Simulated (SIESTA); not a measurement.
## A short convergence ladder for TiC (Fm-3m, 2 atoms in the cell)

```xyz
2
Lattice="0.0000 2.1585 2.1585 2.1585 0.0000 2.1585 2.1585 2.1585 0.0000" Properties=species:S:1:pos:R:3 pbc="T T T"
Ti     0.0000     0.0000     0.0000
C      2.1585     2.1585     2.1585
```

Base method: GGA PBE, numerical atomic orbitals TZP, PseudoDojo PBE standard norm-conserving potentials (rewritten from UPF to PSML) (SIESTA).

Base settings: XC.functional = GGA; XC.authors = PBE; potentials = PseudoDojo PBE standard; PAO.BasisSize = TZP; PAO.EnergyShift = 0.01 Ry; MeshCutoff = 400 Ry; kgrid.MonkhorstPack = 6 6 6; OccupationFunction = FD; ElectronicTemperature = 0.1 eV; MaxSCFIterations = 150.

Core times come from one kind of shared machine, to one figure; runs under 30 s give none.

**The force threshold of a relaxation**

On TiC (I4mm, 2 atoms in the cell): one atom moved by 0.15 angstrom.

In this ladder: MD.TypeOfRun = FIRE; MD.Steps = 40.

The mesh stays at the base's, so the ladder's end is converged at best in this setting alone.

Only quantities that move along the ladder and can be compared are tabulated.

```tsv
MD.MaxForceTol	free energy less the last step's (meV/atom)	largest force left (eV/Å)	relaxation steps	core time / last (rough)
0.2 eV/Ang	1.02	0.1854	7	0.9
0.1 eV/Ang	0.00	0.0043	8	1
0.05 eV/Ang	0.00	0.0043	8	1
0.03 eV/Ang	0.00	0.0043	8	1
0.02 eV/Ang	0.00	0.0043	8	1
0.01 eV/Ang	0.00	0.0043	8	1
0.005 eV/Ang	0.00	0.0043	8	1
```

Coarsest MD.MaxForceTol that holds the free energy within 0.5 meV/atom of the last step, with all finer ones: 0.1 eV/Ang; the step before is off by 1.0 meV/atom.

Coarsest MD.MaxForceTol that holds the largest force left within 0.01 eV/Å of the last step, with all finer ones: 0.1 eV/Ang; the step before is off by 0.18 eV/Å.

From 0.1 eV/Ang down, every run stops at the same eighth step, whose force happens to lie below all these thresholds. So the ladder doesn't tell them apart, and a threshold of 0.1 eV/Ang can leave much larger forces in other relaxations.

On the base run: the starting cell has typed, rounded lattice constants, without a prior relaxation at this level. Its lattice was rescaled by up to half a per cent. Spin polarisation is off. Values carry the incompleteness of an atom-centred basis. Without a gap this mesh is coarse (it stands for a supercell whose shortest vector is 18 Å).

Left out of this page: 2 runs of the series failed or unconverged.
